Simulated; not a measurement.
## Effect of biaxial strain −0.80 %, plane normal [110], relaxed out of plane on Ni

The reference is Ni in the fcc (Cu type) structure (space group Fm-3m, No. 225; a = 3.5210 Å; ferromagnetic; relaxed with 0.1 eV smearing). Axes: x, y, z lie along the cube axes.

It is then changed as follows: compressive biaxial strain of 0.80 % in the plane normal to [110], as in epitaxy on a mismatched substrate; the out-of-plane cell vector and the atoms relax.

Method: Kohn–Sham DFT with the PBE functional, run with PAW and 420 eV plane waves, spin-orbit coupling left out, earlier PAW set. Γ-centred 32×32×32 mesh, Fermi–Dirac width 0.1 eV.

```tsv
quantity	base	changed	shift
volume per atom	10.91 Å³	10.80 Å³	-0.11 Å³
space group	Fm-3m (No. 225)	Immm (No. 71)	–
shortest interatomic distance	2.490 Å	2.470 Å	-0.020 Å
energy relative to the base (free energy F)	0 meV/atom	+1.7 meV/atom	+1.7 meV/atom
pressure (mean of the normal stresses, compression positive)	0.0 GPa	2.1 GPa	+2.1 GPa
band gap	zero	zero	–
magnetic state	ferromagnetic	ferromagnetic	–
largest site moment	0.67 μB	0.66 μB	-0.003 μB
out-of-plane strain	–	+0.59 %	–
```

Cost of the whole job for the changed cell (relaxation, final SCF and bands): about 8 core-minutes (a rough figure).

Other magnetic orders, which the real material may have, were not ruled out. Whether these cells are dynamically stable was not tested.
